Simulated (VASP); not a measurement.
Pt: energy against strain

Pt (fcc, Fm-3m, 15.595 Å³/atom and stress up to 0.23 GPa in the relaxed cell, cube axes along x, y and z) under an equal strain ε along x and y, with z held. PBE in VASP (plane waves, PAW), 480 eV, 20×20×20 Γ-centred mesh, Methfessel-Paxton smearing 0.10 eV.

Here s stands for strain and y for E less E0.

| strain (%) | E less E0 (meV/atom) |
|---|---|
| -1.50 | 13.31 |
| -1.00 | 6.02 |
| -0.50 | 1.64 |
| 0.00 | 0.00 |
| 0.50 | 0.96 |
| 1.00 | 4.37 |
| 1.50 | 10.08 |
| 3.00 | ? |

The 7 complete rows are fitted with a parabola, y against s. Least squares gives y = 0.000 - 0.9764·s + 5.1976·s². Residuals (row less fit): 0.151, -0.154, -0.148, 0.000, 0.149, 0.149, -0.150; standard error 0.184 (degrees of freedom: 4). Twice the quadratic coefficient over the volume, 2 × 5.1976 meV × 10⁴ × 0.1602 / 15.595 Å³, is the elastic constants 2(C11 + C12) = about 1100 GPa.

Q: Estimate the missing y (s = 3.00); what did the run itself give?

A: y = 0.000 - 0.9764 × 3.0 + 5.1976 × 3.0² = 43.849 meV/atom. The calculation gives 39.70 meV/atom, 4.149 meV/atom below the prediction (10.5 % of the range of y in the table). The row lies outside the fitted rows, so this is an extrapolation. From the scatter of the fitted rows alone, a prediction at this place has a standard error of 0.702 meV/atom, so the miss is 5.9 times that.

A polynomial of degree 3 through the 12 other runs of the series gives 39.52 there, so most of the miss is curvature that the fit leaves out. In a metal these values are sensitive to mesh and smearing; energies are taken to zero smearing, stresses follow the free energy. The runs aren't spin-polarised. Spin-orbit coupling is left out, which can shift these values for the heavy elements here. Rows are the converged runs of the series near zero and its far end; series whose fitted rows scatter by over a few per cent of the range, as at a crossing or softening among them, aren't shown in this form, nor equations of state whose B0' disagrees with the runs' pressures. Most that stay on the fit to the last digits aren't either.
